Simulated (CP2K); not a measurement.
**A short convergence ladder for Cl (Cmce, 4 atoms in the cell)**

```
Cl
1.0
    3.85236     0.00000     0.00000
   -1.23175     3.65013     0.00000
    0.00000     0.00000     8.28478
Cl
4
Direct
  0.87700   0.87700   0.89700
  0.62300   0.62300   0.39700
  0.37700   0.37700   0.60300
  0.12300   0.12300   0.10300
```

Base method: PBEsol, GPW, DZVP-MOLOPT-SR-GTH basis, GTH-PBE potentials (GTH_POTENTIALS) run with CP2K.

Base settings: CUTOFF = 400 Ry; REL_CUTOFF = 40 Ry; SMEAR/METHOD = FERMI_DIRAC; ELECTRONIC_TEMPERATURE = 116.05 K; KPOINTS/SCHEME = MONKHORST-PACK 7 7 3; XC_FUNCTIONAL = PBE:PBESOL; Cl/BASIS_SET = DZVP-MOLOPT-SR-GTH-q7; Cl/POTENTIAL = GTH-PBE-q7; METHOD = GPW; EPS_DEFAULT = 1e-10.

Core times come from one kind of shared machine, to one figure; runs under 30 s give none.

**The size of the supercell around a displaced atom**

On Cl (Cmce, 8 atoms in the cell), and larger cells.

In this ladder: GAMMA_CENTERED = T.

Steps: 2 x 1 x 1 supercell, one Cl atom moved by 0.02 angstrom along z; 2 x 2 x 1 supercell, one Cl atom moved by 0.02 angstrom along z; and so on, with the mesh thinned in proportion.

Only quantities that move along the ladder and can be compared are tabulated.

| atoms | largest change of a force by the displacement (eV/Å) | core time / last (rough) |
|---|---|---|
| 8 | 0.2384 | 0.1 |
| 16 | 0.2369 | 0.2 |
| 32 | 0.2373 | 0.5 |
| 48 | 0.2373 | 1 |

Smallest size that holds the largest change of a force by the displacement within 0.0005 eV/Å of the last step, with all finer ones: 16, at about 0.2 of the last step's time; the step before is off by 0.0012 eV/Å.

On the base run: the starting cell has typed, rounded lattice constants, without a prior relaxation at this level. Its lattice was rescaled by up to half a per cent. Values carry the incompleteness of an atom-centred basis. The potentials were made for another functional than the one used.
